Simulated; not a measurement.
A 16-atom cell of (Ga,In)As started in the wurtzite structure, site fractions Ga 0.750, In 0.250, short-range order -0.11 among the nearest mixed sites of the first mixed sublattice (0 is random, a negative value favours unlike neighbours), space group Pc at the end. The mixed sublattice has 8 sites.

The mixing enthalpy is taken against the end members in the wurtzite type (which need not be the stable form of GaAs and InAs), relaxed in the same cell and mesh.

Levels used, each named beside its values: PBE (plane waves to 420 eV, PAW); PBE with spin-orbit coupling (plane waves to 420 eV, PAW). Geometries and values that name no level are of the first. Values not marked SOC have no spin–orbit coupling; PBE gaps are too small against experiment. Its k-point mesh 3×4×4, Fermi–Dirac width 0.01 eV.

```
cell      energy at zero smearing (eV)
--------  ----------------------------
GaAs                        -69118.652
InAs                        -83635.588
Ga3InAs4                    -72747.740
```

Task: Work out the mixing enthalpy per mixed site and the interaction parameter Ω of a regular solution.

Result: With x = 2/8 of the second end member, ΔH = [-72747.740 − 6/8 × (-69118.652) − 2/8 × (-83635.588)] / 8 = 18.2 meV against the separate end members. Ω = ΔH / x(1 − x) = 97 meV.
